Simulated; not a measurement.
Functionals compared on NH2 on the 1x1 (111) surface of rock-salt TiN (cut with top plane Ti), one in a 2x2 cell, started at the site 'bridge Ti-Ti (span 3.0 Å)', in the program (plane waves, PAW). The structure was relaxed with PBE; the other rows are single points on it, each with its references at the same level. Cutoff 420 eV (500 eV for r2SCAN).

Host crystal: rock-salt TiN, a metal or without a clear band gap (PBE).

Set-up: 31 atoms, 7.2 Å thick at the start under the adsorbate (thin: gaps and levels are the slab's own); mesh 5x5x1; 0.1 eV smearing; dipole correction on; 12 atoms held, the rest relaxed; no symmetry held; no spin, no spin-orbit, no U, no dispersion correction. At the end it is bonded to 3 Ti. In PBE it is, or lies within 0.03 eV of, the lowest of the starts that converged. These notes are the PBE run's. Adsorption energies are against NH3(g) − ½ H2(g). A negative adsorption energy means that the adsorbate is more stable on the surface than in its reference.

```tsv
functional	adsorption energy (eV)	work function of the top face (eV)	change of the work function (eV)	rough cost of the single point
PBE	-1.58	3.50	-1.14	–
RPBE	___	___	___	roughly 5 core-minutes
r2SCAN	-1.89	3.51	-1.28	roughly 11 core-minutes
```

Q: Some entries are withheld; supply them.

A: 
- RPBE, adsorption energy (eV): -1.32
- RPBE, work function of the top face (eV): 3.40
- RPBE, change of the work function (eV): -1.14

The program is a first-principles code.
